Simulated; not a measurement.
Consider a 24-atom cell of (Ce,Sn)O2 started in the monoclinic (baddeleyite) structure, site fractions Ce 0.125, Sn 0.875, short-range order -0.14 among the nearest mixed sites of the first mixed sublattice (0 is random, a negative value favours unlike neighbours), space group P1 at the end. Its start:

```yaml
crystal:
  lattice:
    - [10.70952, -0.13679, -0.88883]
    - [-0.06957, 4.90070, -0.00779]
    - [0.43414, -0.01117, 5.81043]
  atoms:
    - { symbol: Sn, position: [0.12497, 0.49804, 0.66593] }
    - { symbol: Sn, position: [0.62551, 0.49857, 0.66806] }
    - { symbol: Sn, position: [0.38341, 0.48619, 0.33500] }
    - { symbol: Sn, position: [0.86674, 0.51715, 0.34132] }
    - { symbol: Sn, position: [0.37701, 0.99153, 0.82673] }
    - { symbol: Sn, position: [0.87324, 0.00922, 0.83402] }
    - { symbol: Ce, position: [0.12718, 0.00366, 0.19370] }
    - { symbol: Sn, position: [0.62543, 0.00007, 0.16107] }
    - { symbol: O, position: [0.03724, 0.23970, 0.89145] }
    - { symbol: O, position: [0.54136, 0.22156, 0.88838] }
    - { symbol: O, position: [0.46093, 0.77204, 0.10616] }
    - { symbol: O, position: [0.94936, 0.77133, 0.10302] }
    - { symbol: O, position: [0.46259, 0.71292, 0.61043] }
    - { symbol: O, position: [0.96451, 0.75385, 0.60381] }
    - { symbol: O, position: [0.02586, 0.29939, 0.40248] }
    - { symbol: O, position: [0.54220, 0.26522, 0.39284] }
    - { symbol: O, position: [0.21385, 0.76297, 0.88769] }
    - { symbol: O, position: [0.70940, 0.77688, 0.89163] }
    - { symbol: O, position: [0.30111, 0.23704, 0.08988] }
    - { symbol: O, position: [0.78836, 0.23148, 0.10890] }
    - { symbol: O, position: [0.28415, 0.24022, 0.59151] }
    - { symbol: O, position: [0.78722, 0.28416, 0.61251] }
    - { symbol: O, position: [0.22142, 0.69210, 0.39778] }
    - { symbol: O, position: [0.70694, 0.73471, 0.39571] }
```

The numbers are results of PBE (plane waves to 420 eV, PAW), not measurements. No spin–orbit coupling; the runs are not spin-polarised; cerium has no Hubbard term. Its k-point mesh 2×4×4, Fermi–Dirac width 0.01 eV.

Task: Predict the alloy's volume, bond lengths and gap.

Result: 
| Item | Result |
|---|---|
| volume per atom | 12.73 Å³ |
| O–Sn bonds (within 1.22 times the sum of covalent radii) | 2.104 Å on average, from 2.033 to 2.195 (42) |
| Ce–O bonds (within 1.22 times the sum of covalent radii) | 2.463 Å on average, from 2.184 to 3.078 (8) |
| check of the structure type | not passed: over a tenth of the atoms count other neighbours than the ideal type within 1.2 times their shortest bond (scaled by covalent radii), so no mixing enthalpy is given |
| PBE gap over the mesh and listed points off it | 1.52 eV |
